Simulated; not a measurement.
NaF, response to strain

Base system: NaF in the rock salt structure (space group Fm-3m, No. 225).

```
NaF
1.0
    0.00000     2.31454     2.31454
    2.31454     0.00000     2.31454
    2.31454     2.31454     0.00000
Na F
1 1
Direct
  0.00000   0.00000   0.00000
  0.50000   0.50000   0.50000
```

Cartesian axes are those of the cell as printed.

Strains are applied to the cell and any free atomic positions relax; under biaxial strain the out-of-plane vector relaxes too.

Level of theory: PBEsol, no spin-orbit coupling.

```tsv
biaxial strain, plane normal [001], relaxed out of plane (%)	band gap (eV)
0	6.20
0.5	6.16
1	6.12
1.5	6.08
2	6.04
2.5	?
3	5.96
```

Question: Fit E_g = E₀ + Dε (ε in %) to the rows shown and predict the withheld row.

Answer: Least squares on the printed values gives E₀ = 6.20 eV, D = -80.0 meV per % of strain (largest residual 0.00 eV); this predicts 6.00 eV, and the run gives 6.00 eV, in agreement.

Whether these cells are dynamically stable was not tested.
